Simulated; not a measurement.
The reference is Gd in the hcp (Mg type) structure (space group P6_3/mmc, No. 194; a = 3.648 Å, c = 5.834 Å; ferromagnetic).

(Cell as relaxed with PBE.)

Levels (PAW, earlier PAW set): PBE (420 eV, spin-orbit coupling left out); r2SCAN (500 eV, spin-orbit coupling left out).

Each level relaxes its own structure.

| base | PBE | r2SCAN |
|---|---|---|
| volume per atom | 33.62 Å³ | 33.89 Å³ |
| lattice parameter a | 3.648 Å | 3.639 Å |
| band gap | zero | zero |
| largest site moment | 7.37 μB | 7.58 μB |

It is then changed as follows: full substitution Gd → Eu; the structure is relaxed again.

```
quantity                           PBE  r2SCAN
-----------------------------  -------  ------
largest site moment            7.18 μB       ?
c/a ratio                        1.603       ?
shortest interatomic distance  3.876 Å       ?
```

### Question
What does r2SCAN give?

### Answer

- largest site moment, r2SCAN: 7.51 μB
- c/a ratio, r2SCAN: 1.578
- shortest interatomic distance, r2SCAN: 3.892 Å

PBE's largest site moment lies 0.33 μB below r2SCAN's; PBE's c/a ratio lies 0.025 above r2SCAN's; PBE's shortest interatomic distance lies 0.016 Å below r2SCAN's (0.4 %). Neither level is exact; r2SCAN is the comparison here, not a measurement.

The magnetic state is the one reached from the starting moments; the real material's order can differ, and small cells can't hold many antiferromagnetic ones. The state of the 4f shell was not checked for lower solutions. No phonon test of stability was made. As relaxed here, Eu is a hypothetical phase, not in the database extracts checked.
